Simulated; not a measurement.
Take SrO in the rock salt structure (space group Fm-3m, No. 225; a = 5.122 Å) as the base. Axes: x, y, z lie along the cube axes.

Computed with an electronic-structure code, PBEsol, PAW, cutoff 420 eV, no SOC.

For the base:

The smallest direct gap is 3.26 eV and the valley order is X along ⟨100⟩ 3.20 eV; Γ 3.93 eV.

One thing is altered: uniaxial strain ε_zz = +1.00 %, all other strain components held at zero; the atoms relax in the strained cell.

### Question
What happens to the smallest direct gap?

### Answer
The smallest direct gap falls by 0.01 eV (3.26 eV → 3.25 eV).

### Question
Predict the new valley order.

### Answer
The valley order (the lowest conduction-band minima on the path, energy above the VBM, named in the base's zone) becomes X along [100] 3.18 eV; X along [001] 3.21 eV; Γ 3.85 eV (base: X along ⟨100⟩ 3.20 eV; Γ 3.93 eV).

### Question
What does the calculation give for the stress after the change?

### Answer
The stress (xx, yy, zz, yz, xz, xy; compression positive) comes out as (-0.48, -0.48, -1.72, 0.00, 0.00, 0.00) GPa.

No phonon test of stability was made.
